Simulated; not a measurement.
A 107-atom cell of Al vacancy + Hf on the Al site in fcc Al, charge 0, off equilibrium (a step of a relaxation). Calculation: PBE, PAW (plane waves to 420 eV). 4×4×4 shifted k-points, no spin polarisation. The relaxation began from host sites. No random moves were made, so the site's symmetry is held. Other starts of this defect can end lower.

```
107
Lattice="12.126 0.000 0.000 0.000 12.126 0.000 0.000 0.000 12.126" Properties=species:S:1:pos:R:3 pbc="T T T"
Hf     0.000     1.973     1.973
Al     2.033    -0.025     1.976
Al     2.033     1.976    -0.025
Al     0.000    -0.018     4.045
Al     0.000     2.015     6.089
Al     2.013     0.005     6.070
Al     2.034     2.013     4.052
Al     0.000     0.002     8.110
Al     0.000     1.968    10.169
Al     1.984    -0.009    10.144
Al     2.015     2.013     8.102
Al     0.000     4.045    -0.018
Al     0.000     6.089     2.015
Al     2.034     4.052     2.013
Al     2.013     6.070     0.005
Al     0.000     4.047     4.047
Al     0.000     6.068     6.068
Al     2.010     4.032     6.070
Al     2.010     6.070     4.032
Al     0.000     4.026     8.107
Al     0.000     6.066    10.106
Al     2.013     4.028    10.107
Al     2.015     6.061     8.087
Al     0.000     8.110     0.002
Al     0.000    10.169     1.968
Al     2.015     8.102     2.013
Al     1.984    10.144    -0.009
Al     0.000     8.107     4.026
Al     0.000    10.106     6.066
Al     2.015     8.087     6.061
Al     2.013    10.107     4.028
Al     0.000     8.099     8.099
Al     0.000    10.153    10.153
Al     2.014     8.091    10.110
Al     2.014    10.110     8.091
Al     4.051    -0.003    -0.003
Al     4.060     2.015     2.015
Al     6.063    -0.002     2.017
Al     6.063     2.017    -0.002
Al     4.039     0.005     4.024
Al     4.041     2.017     6.069
Al     6.063     0.000     6.062
Al     6.063     2.017     4.040
Al     4.025    -0.001     8.097
Al     4.041     2.013    10.105
Al     6.063    -0.001    10.106
Al     6.063     2.015     8.086
Al     4.039     4.024     0.005
Al     4.041     6.069     2.017
Al     6.063     4.040     2.017
Al     6.063     6.062     0.000
Al     4.043     4.037     4.037
Al     4.031     6.056     6.056
Al     6.063     4.039     6.061
Al     6.063     6.061     4.039
Al     4.039     4.039     8.086
Al     4.029     6.056    10.117
Al     6.063     4.037    10.108
Al     6.063     6.052     8.090
Al     4.025     8.097    -0.001
Al     4.041    10.105     2.013
Al     6.063     8.086     2.015
Al     6.063    10.106    -0.001
Al     4.039     8.086     4.039
Al     4.029    10.117     6.056
Al     6.063     8.090     6.052
Al     6.063    10.108     4.037
Al     4.027     8.085     8.085
Al     4.037    10.110    10.110
Al     6.063     8.085    10.121
Al     6.063    10.121     8.085
Al     8.075    -0.003    -0.003
Al     8.066     2.015     2.015
Al    10.093    -0.025     1.976
Al    10.093     1.976    -0.025
Al     8.087     0.005     4.024
Al     8.085     2.017     6.069
Al    10.113     0.005     6.070
Al    10.092     2.013     4.052
Al     8.101    -0.001     8.097
Al     8.085     2.013    10.105
Al    10.141    -0.009    10.144
Al    10.111     2.013     8.102
Al     8.087     4.024     0.005
Al     8.085     6.069     2.017
Al    10.092     4.052     2.013
Al    10.113     6.070     0.005
Al     8.083     4.037     4.037
Al     8.095     6.056     6.056
Al    10.116     4.032     6.070
Al    10.116     6.070     4.032
Al     8.087     4.039     8.086
Al     8.097     6.056    10.117
Al    10.113     4.028    10.107
Al    10.111     6.061     8.087
Al     8.101     8.097    -0.001
Al     8.085    10.105     2.013
Al    10.111     8.102     2.013
Al    10.141    10.144    -0.009
Al     8.087     8.086     4.039
Al     8.097    10.117     6.056
Al    10.111     8.087     6.061
Al    10.113    10.107     4.028
Al     8.099     8.085     8.085
Al     8.089    10.110    10.110
Al    10.112     8.091    10.110
Al    10.112    10.110     8.091
```

Q: Which atoms (counted from 1) feel the largest forces, and how much energy is released by the end of this relaxation?

A: 
```json
[
 {"atom": "Hf1", "Fx": "0.00", "Fy": "0.17", "Fz": "0.17", "size (eV/Å)": "0.24"},
 {"atom": "Al16", "Fx": "0.00", "Fy": "-0.09", "Fz": "-0.09", "size (eV/Å)": "0.12"},
 {"atom": "Al14", "Fx": "-0.08", "Fy": "-0.06", "Fz": "0.00", "size (eV/Å)": "0.10"},
 {"atom": "Al86", "Fx": "0.08", "Fy": "-0.06", "Fz": "0.00", "size (eV/Å)": "0.10"},
 {"atom": "Al79", "Fx": "0.08", "Fy": "0.00", "Fz": "-0.06", "size (eV/Å)": "0.10"},
 {"atom": "Al7", "Fx": "-0.08", "Fy": "0.00", "Fz": "-0.06", "size (eV/Å)": "0.10"}
]
```
Relaxation lowers the energy by 0.018 eV.
